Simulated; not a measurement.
# Rh: response to strain

The reference is Rh in the fcc (Cu type) structure (space group Fm-3m, No. 225; a = 3.802 Å; relaxed with 0.1 eV smearing). Axes: x, y, z lie along the cube axes.

Strains are applied to the cell and any free atomic positions relax.

Level of theory: r2SCAN/PAW, no spin-orbit coupling.

Candidates:
(a) uniaxial strain ε_zz = −1.50 %
(b) uniaxial strain ε_zz = −2.00 %
(c) uniaxial strain ε_zz = −3.00 %
(d) uniaxial strain ε_zz = −2.50 %
(e) uniaxial strain ε_zz = −1.00 %

Notes on the quantities. energy relative to the base: free energy F.

### Question
Order them by energy relative to the base, highest first.

### Answer
(c) uniaxial strain ε_zz = −3.00 % (+18 meV/atom), (d) uniaxial strain ε_zz = −2.50 % (+13 meV/atom), (b) uniaxial strain ε_zz = −2.00 % (+7.9 meV/atom), (a) uniaxial strain ε_zz = −1.50 % (+4.4 meV/atom), (e) uniaxial strain ε_zz = −1.00 % (+1.9 meV/atom)

No phonon test of stability was made. All final runs are without spin polarisation.
